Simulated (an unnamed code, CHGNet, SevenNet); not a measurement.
# Fluorite LaH2: lattice parameter a by level of theory

No measured value is used here.

```json
[
 {"level (code)": "CHGNet 0.3.0", "value (Å)": "5.645"},
 {"level (code)": "CHGNet-r²SCAN", "value (Å)": "5.672"},
 {"level (code)": "SevenNet-0", "value (Å)": "5.649"},
 {"level (code)": "LDA (unnamed code)", "value (Å)": "5.558"},
 {"level (code)": "PBE-D3(BJ) (unnamed code)", "value (Å)": "5.601"},
 {"level (code)": "r²SCAN+rVV10 (unnamed code)", "value (Å)": "5.647"}
]
```

CHGNet 0.3.0, CHGNet-r²SCAN, SevenNet-0, LDA, PBE-D3(BJ), r²SCAN+rVV10: the relaxation could not lower the start's symmetry, so the cell can be a saddle point above a distorted one. Cutoffs differ between the levels. The unnamed code's density-functional and Hartree–Fock values are scalar-relativistic unless marked +SOC, with PAW data made under PBE.

Machine-learned potentials (CHGNet 0.3.0, CHGNet-r²SCAN, SevenNet-0) are trained on DFT data: a solid inside that data is no test of them.

The unnamed code is a program for electronic structure.
